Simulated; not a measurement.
End structure of H on the unreconstructed (001) (indexed on the two-atom tetragonal cell) surface of TiAl (top plane Ti), one in a 2x2 cell, started at the site 'hollow Ti-Ti-Ti-Ti over Al at depth 1.9 Å':

```yaml
crystal:
  lattice:
    - [5.65099, 0.00000, 0.00000]
    - [0.00000, 5.65099, 0.00000]
    - [0.00000, 0.00000, 27.50000]
  atoms:
    - { symbol: Ti, position: [0.25000, 0.25000, 0.35546] }
    - { symbol: Ti, position: [0.25000, 0.75000, 0.35546] }
    - { symbol: Ti, position: [0.75000, 0.25000, 0.35546] }
    - { symbol: Ti, position: [0.75000, 0.75000, 0.35546] }
    - { symbol: Al, position: [0.00000, 0.00000, 0.42592] }
    - { symbol: Al, position: [0.00000, 0.50000, 0.42592] }
    - { symbol: Al, position: [0.50000, 0.00000, 0.42592] }
    - { symbol: Al, position: [0.50000, 0.50000, 0.42592] }
    - { symbol: Ti, position: [0.25071, 0.25071, 0.50001] }
    - { symbol: Ti, position: [0.25071, 0.74929, 0.50001] }
    - { symbol: Ti, position: [0.74929, 0.25071, 0.50001] }
    - { symbol: Ti, position: [0.74929, 0.74929, 0.50001] }
    - { symbol: Al, position: [0.00000, 0.00000, 0.57305] }
    - { symbol: Al, position: [0.00000, 0.50000, 0.57436] }
    - { symbol: Al, position: [0.50000, 0.00000, 0.57436] }
    - { symbol: Al, position: [0.50000, 0.50000, 0.57457] }
    - { symbol: Ti, position: [0.24706, 0.24706, 0.64522] }
    - { symbol: Ti, position: [0.24706, 0.75294, 0.64522] }
    - { symbol: Ti, position: [0.75294, 0.24706, 0.64522] }
    - { symbol: Ti, position: [0.75294, 0.75294, 0.64522] }
    - { symbol: H, position: [0.00000, 0.00000, 0.67781] }
```

Slab: 21 atoms, 7.9 Å thick at the start under the adsorbate (thin: gaps and levels are the slab's own); k 5x5x1, smearing 0.1 eV, dipole-corrected; 8 atoms held, the rest relaxed; symmetry of the start imposed; no spin, no spin-orbit, no U, no dispersion correction.

Negative values mean binding.

### Question
Estimate the adsorption energy against ½ H2(g) that the program with PBE returns for this input.

### Answer
-1.06 eV

### Question
Predict the change of the work function from PBE.

### Answer
-0.094 eV

### Question
Predict the work function of the top face from PBE.

### Answer
4.30 eV
